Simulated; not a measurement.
Step 7 of a relaxation of a melt-quenched model of amorphous Si₄₀P₄O₉₀. It is a model cell: composition and starting density were chosen by hand, and all elements were melted together.

```
CELL_PARAMETERS angstrom
     13.08851     0.08478     0.29074
      0.08478    13.00116    -0.41715
      0.29074    -0.41715    12.53868
ATOMIC_POSITIONS crystal
  Si 0.82444 0.99251 0.05960
  Si 0.53681 0.92931 0.58141
  Si 0.09373 0.83036 0.19173
  Si 0.50783 0.10625 0.73885
  Si 0.43895 0.29354 0.27466
  Si 0.48995 0.89420 0.80416
  Si 0.04506 0.96023 0.98905
  Si 0.77660 0.88408 0.26434
  Si 0.75840 0.89894 0.49569
  Si 0.75881 0.64635 0.24192
  Si 0.46131 0.38324 0.04997
  Si 0.20529 0.14312 0.65671
  Si 0.39359 0.23879 0.59158
  Si 0.57781 0.52438 0.19882
  Si 0.10401 0.74366 0.87819
  Si 0.78320 0.64970 0.48408
  Si 0.95375 0.85956 0.59773
  Si 0.66762 0.32906 0.29253
  Si 0.74071 0.33234 0.51773
  Si 0.07719 0.15447 0.86091
  Si 0.31814 0.55545 0.00669
  Si 0.98627 0.60853 0.21022
  Si 0.40937 0.50958 0.37175
  Si 0.40750 0.10332 0.37304
  Si 0.57590 0.98125 0.21565
  Si 0.73178 0.66352 0.88740
  Si 0.69560 0.16594 0.11188
  Si 0.93851 0.44066 0.62159
  Si 0.66256 0.56263 0.68884
  Si 0.63303 0.86448 0.00048
  Si 0.93354 0.66940 0.74393
  Si 0.13186 0.83695 0.42365
  Si 0.59932 0.25382 0.90959
  Si 0.98411 0.37427 0.84350
  Si 0.51890 0.44241 0.57143
  Si 0.99311 0.07535 0.66177
  Si 0.30800 0.97078 0.51826
  Si 0.74987 0.43912 0.86213
  Si 0.01328 0.55435 0.44580
  Si 0.34178 0.73984 0.90438
  P  0.82002 0.12395 0.51095
  P  0.31786 0.75177 0.13925
  P  0.08274 0.55496 0.99140
  P  0.22847 0.64765 0.46759
  O  0.72279 0.46783 0.74241
  O  0.64569 0.44495 0.26034
  O  0.59133 0.17175 0.80785
  O  0.44402 0.30889 0.14710
  O  0.84609 0.91584 0.58723
  O  0.65874 0.92305 0.28224
  O  0.72983 0.94055 0.99854
  O  0.76382 0.76762 0.51035
  O  0.80633 0.11645 0.07254
  O  0.88723 0.11512 0.61501
  O  0.04155 0.27759 0.89474
  O  0.65628 0.61697 0.17749
  O  0.37498 0.18982 0.29178
  O  0.55820 0.04729 0.63100
  O  0.74157 0.21502 0.55534
  O  0.92017 0.55460 0.68648
  O  0.22521 0.72935 0.86909
  O  0.21176 0.89628 0.49772
  O  0.68169 0.74590 0.98007
  O  0.62722 0.38017 0.54946
  O  0.43053 0.35861 0.59485
  O  0.99820 0.37623 0.71287
  O  0.92359 0.97112 0.98071
  O  0.05162 0.68027 0.78199
  O  0.09357 0.07241 0.95663
  O  0.00674 0.44797 0.50951
  O  0.53587 0.85860 0.68555
  O  0.72227 0.58591 0.57620
  O  0.48370 0.02049 0.30219
  O  0.02490 0.81990 0.49045
  O  0.35523 0.44145 0.02463
  O  0.62468 0.08656 0.17479
  O  0.73625 0.54821 0.93600
  O  0.03125 0.48400 0.90816
  O  0.63120 0.19329 0.01094
  O  0.27657 0.68972 0.56417
  O  0.09220 0.13182 0.60669
  O  0.48050 0.50934 0.47419
  O  0.37800 0.39141 0.33659
  O  0.85071 0.68879 0.84608
  O  0.74366 0.03513 0.50148
  O  0.56985 0.88129 0.89599
  O  0.02722 0.55402 0.31419
  O  0.77882 0.76460 0.21848
  O  0.37520 0.79048 0.22984
  O  0.67889 0.34533 0.89339
  O  0.84033 0.94654 0.17505
  O  0.54414 0.52754 0.66890
  O  0.92795 0.75967 0.66404
  O  0.18437 0.15926 0.78803
  O  0.72037 0.26602 0.18890
  O  0.54307 0.47300 0.08305
  O  0.42251 0.92238 0.53003
  O  0.31775 0.62812 0.11878
  O  0.47490 0.55821 0.27298
  O  0.06963 0.91819 0.10729
  O  0.10662 0.88581 0.30974
  O  0.86421 0.38998 0.87460
  O  0.90720 0.61796 0.47678
  O  0.88356 0.14817 0.41616
  O  0.19799 0.53153 0.97400
  O  0.39746 0.81366 0.82500
  O  0.26754 0.23729 0.60279
  O  0.74774 0.33463 0.38757
  O  0.30927 0.03906 0.41304
  O  0.37704 0.61809 0.91413
  O  0.01908 0.95152 0.65767
  O  0.49016 0.31337 0.94108
  O  0.56017 0.89961 0.10882
  O  0.07718 0.86419 0.90131
  O  0.86630 0.58794 0.19335
  O  0.29778 0.56934 0.39262
  O  0.74175 0.61597 0.36507
  O  0.42738 0.19163 0.70235
  O  0.83470 0.38874 0.57830
  O  0.04664 0.53624 0.10742
  O  0.06214 0.67158 0.98022
  O  0.98451 0.11183 0.78950
  O  0.44111 0.17075 0.48388
  O  0.82576 0.89355 0.37841
  O  0.45420 0.01679 0.80964
  O  0.55415 0.28122 0.32061
  O  0.19009 0.72567 0.38415
  O  0.35270 0.79378 0.02698
  O  0.66233 0.65873 0.78074
  O  0.12323 0.59226 0.49300
  O  0.19944 0.77428 0.14272
  O  0.62889 0.89210 0.50006
  O  0.01574 0.73043 0.20200
  O  0.27570 0.03896 0.62951
```

Method: PBE, scalar-relativistic without spin-orbit coupling (plane waves to 420 eV, PAW). Sampling: the zone centre alone; Fermi-Dirac width 0.02 eV; no spin polarisation.

Q: Give the forces on the atoms.

A: 
```
atom     Fx     Fy     Fz
----  -----  -----  -----
Si1   -0.04  -0.07   0.02
Si2    0.02   0.08   0.03
Si3   -0.35  -0.02  -0.02
Si4    0.03   0.08  -0.09
Si5    0.03  -0.03   0.03
Si6    0.03   0.09   0.03
Si7    0.03  -0.04   0.07
Si8    0.05   0.00   0.09
Si9    0.01  -0.07   0.02
Si10   0.10  -0.01  -0.03
Si11   0.09  -0.07   0.03
Si12  -0.02   0.01  -0.04
Si13   0.08  -0.03  -0.04
Si14   0.05   0.03  -0.02
Si15  -0.06  -0.02   0.05
Si16   0.06  -0.06  -0.09
Si17   0.07  -0.02  -0.02
Si18  -0.01   0.01   0.08
Si19   0.00  -0.04  -0.05
Si20   0.05  -0.02   0.04
Si21  -0.12  -0.03   0.07
Si22   0.01   0.11   0.08
Si23   0.07  -0.09  -0.11
Si24   0.02   0.01  -0.05
Si25   0.06  -0.07   0.11
Si26  -0.04   0.02   0.05
Si27  -0.11   0.01   0.12
Si28  -0.03  -0.03  -0.04
Si29  -0.01  -0.04  -0.01
Si30  -0.03   0.10   0.07
Si31   0.02  -0.01  -0.06
Si32  -0.11   0.13  -0.14
Si33  -0.06  -0.04   0.04
Si34   0.01   0.05   0.07
Si35   0.06  -0.04  -0.06
Si36  -0.04   0.02  -0.03
Si37  -0.02   0.03   0.03
Si38   0.00   0.00   0.06
Si39  -0.17  -0.07  -0.06
Si40  -0.06   0.10  -0.05
P41   -0.15   0.07  -0.04
P42   -0.19  -0.01  -0.01
P43    0.03   0.00   0.19
P44   -0.19  -0.04   0.03
O45   -0.02   0.04  -0.04
O46    0.00  -0.04   0.02
O47   -0.01  -0.02   0.01
O48    0.01  -0.01  -0.02
O49   -0.05  -0.01  -0.05
O50   -0.04   0.05  -0.08
O51    0.02   0.00   0.01
O52   -0.02   0.08   0.04
O53    0.04  -0.04  -0.03
O54   -0.01  -0.01   0.02
O55   -0.01   0.04   0.00
O56   -0.04  -0.01  -0.02
O57    0.00   0.01   0.00
O58    0.00  -0.03   0.02
O59    0.03  -0.03   0.04
O60    0.01   0.03   0.03
O61    0.04   0.00  -0.03
O62    0.05  -0.01   0.01
O63    0.03  -0.07  -0.03
O64   -0.03   0.02   0.02
O65   -0.04   0.00  -0.02
O66   -0.01   0.00  -0.01
O67    0.05  -0.07   0.02
O68    0.01   0.04   0.01
O69   -0.03   0.05  -0.03
O70    0.00   0.04  -0.02
O71    0.02  -0.03  -0.02
O72   -0.01  -0.01   0.02
O73   -0.01  -0.01   0.02
O74   -0.02   0.01   0.04
O75   -0.02   0.03  -0.01
O76    0.03   0.09  -0.07
O77    0.00  -0.02  -0.01
O78   -0.03  -0.14  -0.12
O79    0.06  -0.01  -0.07
O80   -0.04  -0.07  -0.09
O81    0.02  -0.01   0.01
O82    0.02   0.00   0.07
O83    0.01   0.07   0.02
O84   -0.03   0.01   0.01
O85    0.06   0.03   0.04
O86   -0.05   0.02   0.00
O87    0.02  -0.01   0.03
O88   -0.04   0.01  -0.03
O89    0.11   0.05   0.14
O90    0.03   0.04  -0.03
O91    0.00   0.01  -0.04
O92    0.03   0.04   0.03
O93   -0.01  -0.01   0.00
O94   -0.02   0.01   0.03
O95    0.00   0.00  -0.07
O96   -0.02  -0.01  -0.01
O97   -0.03  -0.03   0.01
O98    0.07   0.04  -0.07
O99   -0.06   0.01   0.06
O100   0.02   0.00  -0.01
O101   0.08  -0.04   0.10
O102   0.01   0.02   0.00
O103   0.00   0.01   0.00
O104   0.10   0.03  -0.06
O105   0.06   0.06  -0.02
O106  -0.04  -0.06   0.05
O107  -0.05  -0.01   0.03
O108  -0.01   0.00   0.00
O109   0.01  -0.01  -0.02
O110   0.04  -0.03  -0.04
O111  -0.04  -0.02   0.00
O112   0.00   0.01   0.00
O113   0.02  -0.04  -0.11
O114   0.08  -0.03   0.02
O115  -0.05   0.00   0.01
O116   0.00   0.02   0.01
O117   0.01   0.03   0.07
O118   0.04  -0.02   0.04
O119   0.02   0.02   0.03
O120   0.02  -0.02  -0.11
O121  -0.04   0.03  -0.08
O122  -0.03   0.00  -0.01
O123  -0.01   0.03   0.06
O124  -0.03  -0.01  -0.04
O125  -0.02  -0.11   0.03
O126  -0.02  -0.01  -0.01
O127   0.10  -0.01   0.05
O128   0.02  -0.04  -0.08
O129  -0.01   0.02   0.02
O130   0.22   0.08   0.08
O131   0.13  -0.03  -0.09
O132   0.01   0.00  -0.01
O133   0.08   0.06  -0.01
O134   0.03  -0.01  -0.01
```
(forces in eV/Å)
